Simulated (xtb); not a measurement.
xtb 6.7.1, GFN1-xTB: C[CH]N([SiH3])C(C)C, charge 0, multiplicity 2, 21 atoms. The geometry is a generated start, not checked to be a minimum at this level.

```yaml
method: GFN1-xTB
"--acc": 1 (default)
"--etemp (K)": 300 (default)
detailed input (--input): "none: ANC optimiser, Lindh (1995) Hessian, microcycle=20, maxdispl=1.0, hlow=0.01 (default)"
basis_functions: 62
valence_electrons: 43
```

```xyz
21

C      2.6643    -0.6242    -0.6547
C      1.2149    -0.9181    -0.6085
N      0.3089    -0.0547    -0.0265
Si     0.7449     1.5623     0.4263
C     -1.0731    -0.5121    -0.0152
C     -1.6192    -0.5977     1.4092
C     -1.9628     0.3551    -0.9045
H      3.1515    -0.7390     0.3225
H      3.1515    -1.3089    -1.3483
H      2.8479     0.3962    -0.9904
H      0.8835    -1.9296    -0.7756
H      1.0333     2.4217    -0.7380
H     -0.3907     2.1366     1.1437
H      1.9226     1.5140     1.2940
H     -1.0779    -1.5271    -0.4317
H     -2.6015    -1.0648     1.4016
H     -1.7074     0.3887     1.8532
H     -0.9526    -1.1963     2.0250
H     -1.5206     0.4377    -1.8938
H     -2.0699     1.3537    -0.4893
H     -2.9476    -0.0936    -0.9991
```

Charge 0 and multiplicity 2 are set for this test and not shown to be the ground state. GFN-xTB has no spin term: --uhf 1 sets the occupations alone.

The structure is relaxed from this start with --opt LEVEL for the levels crude, sloppy, loose, lax, normal, tight, vtight, extreme, once each. Up to the end of the extreme run atoms move by at most 0.16 Å along an axis.

**Question.** Which level is enough to come within 1 meV of the tightest end point?

**Answer.** lax: 9 cycles against 22, ending 0.48 meV above.

| level | cycles | energy above the extreme run (meV) | gradient norm (eV/Å) |
|---|---|---|---|
| crude | 3 | 12 | 0.17 |
| sloppy | 6 | 2.8 | 0.17 |
| loose | 7 | 1.5 | 0.081 |
| lax | 9 | 0.48 | 0.099 |
| normal | 11 | 0.18 | 0.019 |
| tight | 15 | 0.039 | 0.0093 |
| vtight | 22 | under 0.01 | 0.0019 |
| extreme | 22 | — | 0.0019 |
